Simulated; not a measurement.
Start from MgO in the rock salt structure (space group Fm-3m, No. 225; a = 4.215 Å).

Perturbation: Se takes the place of O on all its sites, then cell and atoms are relaxed.

Levels (PAW, earlier PAW set): PBEsol (420 eV, without spin-orbit coupling); r2SCAN (500 eV, spin-orbit coupling left out); HSE06 (420 eV, spin-orbit coupling left out); PBEsol+SOC (420 eV, spin-orbit coupling included); HSE06+SOC (420 eV, spin-orbit coupling included).

One geometry, relaxed with PBEsol, under each level:

Notes on the quantities. hole mass: degenerate bands, along [100].

The valence-band top lists the three highest levels at Γ (Kramers pairs under SOC), from the VBM.

```tsv
level	band gap	lowest conduction level above the VBM at special points	valence-band top at Γ	electron mass	hole mass	pressure
PBEsol	1.78 eV	X 1.78 eV; Γ 2.51 eV; K 3.00 eV; U 3.00 eV	0.00, 0.00, 0.00 eV	0.49 mₑ along k, 0.23 mₑ across (at X)	0.16, 0.78, 0.78 mₑ (at Γ)	0.00 GPa
r2SCAN	2.51 eV	X 2.51 eV; Γ 3.54 eV; K 3.72 eV; U 3.72 eV	–	0.49 mₑ along k, 0.25 mₑ across (at X)	0.20, 0.78, 0.78 mₑ (at Γ)	0.89 GPa
HSE06	2.68 eV	X 2.68 eV; Γ 3.62 eV; K 3.95 eV	–	–	–	–
PBEsol+SOC	1.64 eV	X 1.64 eV; Γ 2.37 eV; K 2.86 eV; U 2.86 eV	0.00, 0.00, -0.43 eV	0.49 mₑ along k, 0.23 mₑ across (at X)	0.20, 0.75 mₑ (at Γ)	0.01 GPa
HSE06+SOC	2.53 eV	X 2.53 eV; Γ 3.47 eV; K 3.80 eV	0.00, 0.00, -0.46 eV	–	–	–
```

Single points use the geometry relaxed with PBEsol. Their cutoffs differ, which shifts pressures a little. HSE06 gaps are upper bounds (no full band path). The spin-orbit shifts are approximate. Masses are band curvatures over ±0.01 Å⁻¹ around the edge. Along k means along the line from Γ to the band edge. No phonon test of stability was made.
